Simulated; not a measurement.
**Point defect C interstitial in monoclinic ZrO2**

Computed with PBE, PAW (plane waves to 420 eV). A 2×2×2 supercell of 96 sites was used; the energies come from a 2×2×2 shifted sampling of its zone. Site at the start: void with 3O nearest, no. 1. Charged cells carry a point-charge image correction with potential alignment at far atoms. Dielectric constants: PBE linear response of the host. Finite-size and sampling errors can reach tenths of an eV here.  Spin–orbit coupling is left out. Each state is the lowest found from its start.

Formation energies E_f are given with the Fermi level at the valence-band maximum. Chemical conditions: O-rich (Δμ(C) = -4.05 eV, bounded by CO2 (Pa-3); only phases computed here count, gases as isolated molecules at 0 K); Zr-rich (Δμ(C) = -1.72 eV, bounded by ZrC (Fm-3m); only phases computed here count, gases as isolated molecules at 0 K). Reference phases: C: graphite.

The name describes the start; the neighbours show where the atoms ended.

Charges from +2 to −1 were run; one beyond them could lie lower near a band edge.

| charge | moment (μB) | point group | largest move off a lattice site (Å) | neighbours of the last C atom of the defect at the end (Å) | image correction with alignment (eV) | E_f, O-rich (eV) | E_f, Zr-rich (eV) | above the lowest spin state (eV) |
|---|---|---|---|---|---|---|---|---|
| +2 | not spin-polarised | C1 | 0.54 | O 1.30, O 1.35, Zr 2.20, O 2.24 | 0.47 | 5.25 | 2.91 | 0.00 |
| +1 | 1.0 | C1 | 0.65 | O 1.36, O 1.46, Zr 2.24 | 0.16 | 7.68 | 5.35 | 0.00 |
| 0 | not spin-polarised | C1 | 0.72 | O 1.44, O 1.53, Zr 2.21 | 0.00 | 10.14 | 7.81 | 0.00 |
| 0 | 2.0 | C1 | 0.37 | O 1.33, Zr 2.30 | 0.00 | 10.26 | 7.92 | 0.12 |
| −1* | 0.9 | C1 | 0.74 | O 1.44, O 1.53, Zr 2.21 | – | – | – | 0.00 |

* At this level the carrier isn't localised at the defect: at charge −1 electrons occupy the conduction band. Such a state is shallow or no state of the defect, and this cell gives it no level.

Point groups are those of the whole cell at tolerances of 0.03 and 0.1 Å ("near" where only the looser one holds); none is given for unsettled states.

Transition levels above the valence-band maximum: ε(+2/+1) = 2.44 eV; ε(+1/0) = 2.46 eV. On the lower envelope of the bound states, inside the gap: (+2/+1) at 2.44 eV; (+1/0) at 2.46 eV.

Flagged in the runs: a host whose relaxation on this sampling wasn't shown to rest, a strain field that reaches the edge of the cell.
